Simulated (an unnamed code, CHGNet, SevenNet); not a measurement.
## TaGe2 (model structure, started from the AlB2 type, P6/mmm, No. 191, 3 atoms in the cell): lattice parameter c by level of theory

No measured value is used here.

```csv
level (code),value (Å)
CHGNet 0.3.0,2.807
CHGNet-r²SCAN,2.699
SevenNet-l3i5,2.620
LDA (unnamed code),2.664
PBE (unnamed code),2.721
PBEsol (unnamed code),2.687
r²SCAN (unnamed code),2.690
```

Density-functional levels without +SOC have no spin–orbit coupling. CHGNet 0.3.0, CHGNet-r²SCAN, SevenNet-l3i5: the cell moved over 20 % in volume from its start. Cutoffs differ between the levels. The unnamed code's density-functional and Hartree–Fock values are scalar-relativistic unless marked +SOC, with PAW data made under PBE.

Machine-learned potentials (CHGNet 0.3.0, CHGNet-r²SCAN, SevenNet-l3i5) are trained on DFT data: a solid inside that data is no test of them.

A model structure was made by putting elements into a prototype or built by hand; it is no filed structure, need not be a known phase, and can be a saddle point held by its symmetry.

The unnamed code is a first-principles code.
